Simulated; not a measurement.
# Response to strain in SrCl2

The reference is SrCl₂ in the fluorite structure (space group Fm-3m, No. 225; a = 6.9078 Å). Axes: x, y, z lie along the cube axes.

Strains are applied to the cell and any free atomic positions relax.

All numbers come from PBEsol, no spin-orbit coupling.

Notes on the quantities. energy relative to the base: free energy F.

```json
[
 {"uniaxial strain ε_zz (%)": "0", "energy relative to the base (meV/atom)": "0.0"},
 {"uniaxial strain ε_zz (%)": "0.5", "energy relative to the base (meV/atom)": "0.2"},
 {"uniaxial strain ε_zz (%)": "1", "energy relative to the base (meV/atom)": "?"},
 {"uniaxial strain ε_zz (%)": "1.5", "energy relative to the base (meV/atom)": "1.4"},
 {"uniaxial strain ε_zz (%)": "2", "energy relative to the base (meV/atom)": "2.4"},
 {"uniaxial strain ε_zz (%)": "2.5", "energy relative to the base (meV/atom)": "3.7"},
 {"uniaxial strain ε_zz (%)": "3", "energy relative to the base (meV/atom)": "5.3"}
]
```

Task: Fit ΔE = Aε² + Bε³ (ε in %) to the rows shown and predict the withheld row.

Result: Least squares on the printed values gives A = 0.634 and B = -0.016 meV/atom (largest residual 0.0 meV/atom); this predicts 0.6 meV/atom, and the run gives 0.6 meV/atom, in agreement.

No phonon test of stability was made.
